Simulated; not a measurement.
## Alloy series in CdS

Take CdS in the zinc blende structure (space group F-43m, No. 216; a = 5.927 Å) as the base.

The other end (x = 1) is CdSi in the zinc blende structure (space group F-43m, No. 216; a hypothetical phase, not in the database extracts checked): 27.28 Å³/atom, gap zero; this end may not be an ambient phase.

Si replaces a fraction x of S; each row is one arrangement (x, atoms in the cell, starting space group or random), fully relaxed.

All numbers come from an electronic-structure code, PBE, PAW, cutoff 420 eV, no SOC.

Notes on the quantities. mixing energy: to 0.01 eV only: unlike meshes or grids; against an end that may be hypothetical.

| change | mixing energy | shortest interatomic distance |
|---|---|---|
| base | – | 2.566 Å |
| x(Si) = 0.333, 6 atoms, P3m1 | +0.02 eV/atom | 2.515 Å |
| x(Si) = 0.5, 8 atoms, P-4m2 | -0.01 eV/atom | 2.523 Å |
| x(Si) = 0.75, 8 atoms, Cm | -0.23 eV/atom | 2.377 Å |
| x(Si) = 0.75, 8 atoms, I-42m | +0.04 eV/atom | 2.550 Å |

Each cell is one ordered arrangement of few atoms, which overstates ordering effects compared with a random alloy. Whether these cells are dynamically stable was not tested. The final runs are not spin-polarised. Under x(Si) = 0.5, 8 atoms, P-4m2 and x(Si) = 0.75, 8 atoms, Cm the cell changed shape so far that it is another structure.
